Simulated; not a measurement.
Input:

```
FeNi
1.0
    2.46220     0.00000     0.00000
    0.00000     3.50481     0.00000
    0.00000     0.00000     4.92849
Fe Ni
2 2
Direct
  0.00000   0.00000   0.00000
  0.00000   0.00000   0.50000
  0.50000   0.50000   0.75000
  0.50000   0.50000   0.25000
```

Spin-polarised, with starting moments of sign Fe+ Fe− Ni0 Ni0.

Level of theory: PBEsol (plane waves to 420 eV, PAW, spin-orbit coupling left out). Γ-centred 19×13×10 mesh, Fermi–Dirac width 0.05 eV.

**Question.** Predict the largest site moment and band gap.

**Answer.** 
```json
{
 "largest_site_moment": "2.32 μB",
 "band_gap": "zero"
}
```

This antiferromagnetic order is not the ground state: at the same level of theory, ferromagnetic FeNi is lower in energy. Whether these cells are dynamically stable was not tested. The cell was made from FeNi (space group P4/mmm, No. 123; ferromagnetic) by this change: antiparallel moments on both Fe and Ni (↑↓↑↓), q = (0, 1/2, 0), 4 atoms, then relaxation, in which the Ni moments vanished.

The program is an electronic-structure code.
